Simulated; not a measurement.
**NiAl (Pm-3m): resistivity and electron-phonon coupling**

Data:

```
AlNi
1.0
    2.88675     0.00000     0.00000
    0.00000     2.88675     0.00000
    0.00000     0.00000     2.88675
Al Ni
1 1
Direct
  0.50000   0.50000   0.50000
  0.00000   0.00000   0.00000
```

Level of theory: PBEsol, DFPT electron-phonon coupling, linearised Boltzmann equation (plane waves, PAW, scalar-relativistic). Condition of this run: hydrostatic pressure -4 GPa (the target of the relaxation). Geometry: relaxed with this functional, without spin-orbit coupling, then loaded as said.

```
Property                                                       Result
-----------------------------------------  --------------------------
resistivity at 300 K                                        6.4 μΩ·cm
electron-phonon coupling λ                                       0.29
transport coupling λ_tr                                          0.35
logarithmic mean phonon energy                               18.5 meV
density of states at the Fermi level       0.41 states/(eV·spin·cell)
Drude plasma energy                                            7.0 eV
Hall coefficient at 300 K                             3.7 ×10⁻¹¹ m³/C
Tc for μ* = 0.10 (anisotropic Eliashberg)                   below 1 K
Tc for μ* = 0.13 (anisotropic Eliashberg)                   below 1 K
```

A metal at this level (no band gap). Only scattering by harmonic phonons is included (no impurities, grain boundaries, electron-electron scattering or thermal expansion). Spin-orbit coupling is left out. The self-energy correction of the phonons between q points moved λ by 7 %. The run warned that the eigensolver left some states short of its tolerance. Halving the electron mesh (28x28x28) moves the resistivity by up to 13 % at 300 K, the coupling by up to 3 %. The Hall coefficient is much less settled: at 50 and 77 K it moves by over half between meshes, so its value at 300 K is rough. Smearing 0.20 eV; phonons on a 5x5x5 q mesh, which this run doesn't test and which matters most at low temperature. Tc comes from the anisotropic Migdal-Eliashberg equations with μ*, a chosen number, referred to 22 meV.

Treated as nonmagnetic (a ferromagnetic start lost its moment, other orders weren't tried): NiAl (Pm-3m).
